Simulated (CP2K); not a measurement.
Input and output of a self-consistent single point for ZnS (P6_3mc, 4 atoms in the cell) (CP2K).

Method: CP2K with PBE, GPW, DZVP-MOLOPT-SR-GTH basis, GTH-PBE potentials (GTH_POTENTIALS).

The change in words: lattice scaled by 0.98. Reference geometry:
```
ZnS
1.0
    3.76203     0.00000     0.00000
   -1.88102     3.25802     0.00000
    0.00000     0.00000     6.16624
Zn S
2 2
Direct
  0.33333   0.66667   0.00014
  0.66667   0.33333   0.50014
  0.33333   0.66667   0.37486
  0.66667   0.33333   0.87486
```

Reference input (self-consistent single point, DFT PBE, GPW, DZVP-MOLOPT-SR-GTH basis, GTH-PBE potentials (GTH_POTENTIALS)): CUTOFF = 600 Ry; REL_CUTOFF = 50 Ry; SMEAR/METHOD = FERMI_DIRAC; ELECTRONIC_TEMPERATURE = 580.23 K; KPOINTS/SCHEME = MONKHORST-PACK 5 5 3; XC_FUNCTIONAL = PBE; Zn/BASIS_SET = DZVP-MOLOPT-SR-GTH-q12; Zn/POTENTIAL = GTH-PBE-q12; S/BASIS_SET = DZVP-MOLOPT-SR-GTH-q6; S/POTENTIAL = GTH-PBE-q6; METHOD = GPW; EPS_DEFAULT = 1e-10. This run's input differs from it in these lines:

```diff
@@ -63,5 +63,5 @@
     &CELL
-      A 3.76203300 0.00000000 0.00000000
-      B -1.88101700 3.25801600 0.00000000
-      C 0.00000000 0.00000000 6.16624300
+      A 3.68679200 0.00000000 0.00000000
+      B -1.84339700 3.19285600 0.00000000
+      C 0.00000000 0.00000000 6.04291800
       PERIODIC XYZ
```

Output (repeated stretches shortened):

```
 SCF WAVEFUNCTION OPTIMIZATION

  Step     Update method      Time    Convergence         Total energy    Change
     1 NoMix/Diag. 0.20E+00      -     1.63433261      -141.8557878875 -1.42E+02
     2 Broy./Diag. 0.20E+00      -     0.02422197      -141.4762753312  3.80E-01
     3 Broy./Diag. 0.20E+00      -     0.09180871      -141.3678671619  1.08E-01
     4 Broy./Diag. 0.20E+00      -     0.02398054      -141.3616993837  6.17E-03
     5 Broy./Diag. 0.20E+00      -     0.00562897      -141.5426457507 -1.81E-01
     6 Broy./Diag. 0.20E+00      -     0.00214373      -141.6065409883 -6.39E-02
   [... 7 lines left out ...]
    14 Broy./Diag. 0.20E+00      -     0.00000322      -141.5847244613  2.68E-05
    15 Broy./Diag. 0.20E+00      -     0.00000576      -141.5846688738  5.56E-05
    16 Broy./Diag. 0.20E+00      -     0.00000199      -141.5846622413  6.63E-06
    17 Broy./Diag. 0.20E+00      -     0.00000092      -141.5846599166  2.32E-06
  *** SCF run converged in    17 steps ***

  Overlap energy of the core charge distribution:               0.00000001361579
  Self energy of the core charge distribution:               -207.65969545707333
  Core Hamiltonian energy:                                     62.02100452663081
  Hartree energy:                                              26.73091217046530
  Exchange-correlation energy:                                -22.67688117024449
  Electronic entropic energy:                                  -0.00000000000002
  Fermi energy:                                                 0.21041796812754

  Total energy:                                              -141.58465991660594
  Total energy (extrapolated to T->0):                       -141.58465991660594

   [... lines left out ...]

 STRESS| Analytical stress tensor [bar]
 STRESS|                        x                   y                   z
 STRESS|      x        1.23065069165E+05   1.90916435589E-01   4.34773054230E-08
 STRESS|      y        1.90916435589E-01   1.23065052805E+05   1.16078241459E-02
 STRESS|      z        4.34773054230E-08   1.16078241459E-02   1.23757438470E+05
 STRESS| 1/3 Trace                                             1.23295853480E+05
```

The run converged in 17 iterations. Against the reference run the free energy goes up by 62.1 meV/atom, the pressure goes from 5.79 to 12.33 GPa, the largest force goes from 0.033 to 0.056 eV/Å and the gap on the mesh goes from 2.360 to 2.648 eV.

The starting cell comes from a database of computed structures (which also holds hypothetical and non-ambient phases and stackings), without a prior relaxation at this level. Its lattice was rescaled by a random factor within 2.5 % of one. For this run, on top of that: lattice scaled by 0.98. Values carry the incompleteness of an atom-centred basis. With a pressure of about 12 GPa the cell is away from its equilibrium volume at this level.

Cost on one core of a shared machine: roughly 60 s.
